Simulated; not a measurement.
Take Ge in the diamond structure (space group Fd-3m, No. 227; a = 5.700 Å) as the base. Axes: x, y, z lie along the cube axes.

All numbers come from PBE-D3(BJ), PAW, 420 eV (no spin-orbit coupling).

One change was made to it. Results:

```csv
quantity,base,after
space group,Fd-3m (No. 227),Imma (No. 74)
pressure,0.0 GPa,-2.1 GPa
shortest interatomic distance,2.468 Å,2.488 Å
energy relative to the base (free energy F),0 meV/atom,+11 meV/atom
```

Question: Name the change that was made.
A. biaxial strain +2.41 %, plane normal [110]
B. tensor shear ε_yz = −2.55 %
C. strain tensor (xx, yy, zz, yz, xz, xy) = (+1.54, +0.79, +1.73, +0.50, −0.14, +1.75) %
D. 5 GPa uniaxial compression along x

Answer: A, biaxial strain +2.41 %, plane normal [110]. For comparison, the energy relative to the base in the other runs: tensor shear ε_yz = −2.55 % gives +10 meV/atom; 5 GPa uniaxial compression along x gives +25 meV/atom; strain tensor (xx, yy, zz, yz, xz, xy) = (+1.54, +0.79, +1.73, +0.50, −0.14, +1.75) % gives +12 meV/atom.

A biaxial case was relaxed in a doubled cell and then solved in the primitive one. Its cell height along the plane normal was free to relax. Relaxations keep the symmetry that start and load share; stability was not tested. The base started in C2/m and relaxed to Fd-3m at this level.
